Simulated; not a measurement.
Troubleshooting the program: a failed run on Cu₆PbSe₂Cl₅O₈ (C2/m, 44 atoms in the cell). The aim is a self-consistent single point with DFT, PBEsol, plane waves, default PAW files made with PBE.

Cell that was meant: a = 9.8394 Å, b = 9.8394 Å, c = 15.4469 Å, α = 117.68°, β = 117.68°, γ = 36.76°.

Part of the input:

Input:
```yaml
  xc: pbesol
  pseudopotentials: { kind: paw }
scf:
  occupations: { method: fixed }
output:
  forces: true
  eigenvalues: true
```

The program printed (abridged):

```
SCF iter   1: F=—  HF=-143842.298903 eV  |F-HF|=—  |Δ(HF+E_count)|=         —  Δρ=2.41e-2  dr2=4.60e0  ethr=1.77e-3  ⟨swp⟩=5.0  Hψ=1966  notcnv=0  defer=92
all-band conjugate gradients solve this SCF's bands
preconditioner: auto → Resta (q_TF=auto, 2.521 Å⁻¹)
SCF iter   2: F=—  HF=-143846.251919 eV  |F-HF|=—  |Δ(HF+E_count)|=    3.95e0  Δρ=9.65e-2  dr2=6.73e1  ethr=9.46e-4  ⟨swp⟩=2.5  Hψ=1169  notcnv=0  defer=91  recentre
   [... lines left out ...]
SCF iter  98: F=—  HF=-143841.894064 eV  |F-HF|=—  |Δ(HF+E_count)|=   3.00e-4  Δρ=3.96e-3  dr2=1.25e-1  ethr=2.54e-5  ⟨swp⟩=8.5  Hψ=2484  notcnv=0
SCF iter  99: F=—  HF=-143841.894223 eV  |F-HF|=—  |Δ(HF+E_count)|=   1.58e-4  Δρ=7.01e-3  dr2=3.92e-1  ethr=2.54e-5  ⟨swp⟩=1.0  Hψ=1088  notcnv=0  recentre
SCF iter 100: F=—  HF=-143841.894306 eV  |F-HF|=—  |Δ(HF+E_count)|=   8.38e-5  Δρ=7.02e-3  dr2=3.93e-1  ethr=2.54e-5  ⟨swp⟩=1.0  Hψ=1088  notcnv=0
Error: did not converge after 100 iterations: dr2 = 3.93e-1 (threshold 1.00e-7), under the density mixer `msr1`, which `scf.mixing.algorithm: auto` chose by the deck's other keys (type `scf.mixing.algorithm: msr1` to keep it); at k-index 0, counted from 0 in this SCF's own list of k-points, the highest band that the last eigensolve's fill by count filled, 5.862500 eV, and the lowest that it left empty, 5.862965 eV, lay 4.647e-4 eV apart, the closest at any k-point: where those lie closer than the levels still move from one iteration to the next, and no symmetry of the run holds them equal, such a fill need not settle, and opposed starting moments at zero total moment, or else a [...]
```

Q: What is wrong, and how is it fixed?

A: The fault is fixed (insulator-type) occupations in a run without spin polarisation, which leaves this copper compound with almost no gap between filled and empty levels. In the last iteration they lie only about 0.0005 eV apart at one k-point, so a fill by count can swap them from one iteration to the next, and the density need not settle. To fix it, use a smearing (or tetrahedra) with enough empty bands. The run ended unconverged after 100 iterations.

The sound input it was made from differs as follows (other fixes are possible):
```diff
-  occupations: { method: fixed }
+  occupations: { method: fermi_dirac, width: 0.136 }
```

With that input, the run converged in 14 iterations: free energy E − TS (on the zero of these files) -143842.6527 eV; pressure -1.91 GPa; largest force (vector length) 0.934 eV/Å (DFT, PBEsol, plane waves, default PAW files made with PBE).

On the sound input: the starting cell comes from a database of published, mostly measured structures (it also holds non-ambient and calculated ones), without a prior relaxation at this level. Its lattice was rescaled by a random factor within 2.5 % of one. Spin polarisation is off, though most of the copper here is Cu²⁺ (d⁹), which carries a moment. The nearly closed gap comes from this non-magnetic treatment; the real compound is expected to be a magnetic insulator, and the energy, pressure and force above are not those of its ground state. The program's pressure includes its estimate of the finite-basis (Pulay) stress. A gap is left out here, as mesh or smearing make it unsure.
